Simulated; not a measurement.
The starting structures come from a database of crystals and need not be the phases stable at ambient conditions.

By PBEsol, the system below comes out a metal.

Given:

```
CELL_PARAMETERS angstrom
      2.98250     0.00000     0.00000
      0.00000     2.98250     0.00000
      0.00000     0.00000     2.98250
ATOMIC_POSITIONS crystal
  Al 0.00000 0.00000 0.00000
  Ru 0.50000 0.50000 0.50000
```

Space group of this cell: Pm-3m, CsCl type. The cell is taken as given; by PBEsol its mean pressure is -1.4 GPa.

The current runs along the normal of the first two printed vectors, the (001) plane. G/A is the ballistic conductance of the perfect crystal per area, from 32×32 k-points across the current (30×30 where the lengths across it are scaled by 1.02), so its last digit can shift with the mesh. All runs by the program, plane waves and PAW, without spin-orbit coupling; the base is PBEsol.

```csv
run,mean pressure (GPa),"G/A, both spins (10¹⁵ S/m²)"
base,-1.4,1.26
all lengths scaled by 0.98,13.4,1.32
all lengths scaled by 1.02,-12.5,1.22
"lengths across the current scaled by 0.98, ions clamped",8.1,…
"lengths across the current scaled by 1.02, ions clamped",-9.1,…
"lengths along the current scaled by 0.97, ions clamped",5.7,1.33
"lengths along the current scaled by 1.03, ions clamped",-7.2,1.22
```

Question: Some entries are withheld; supply them.

Answer: 
- lengths across the current scaled by 0.98, ions clamped, G/A, both spins (10¹⁵ S/m²): 1.30
- lengths across the current scaled by 1.02, ions clamped, G/A, both spins (10¹⁵ S/m²): 1.27 (too close to the base to tell apart on these meshes)
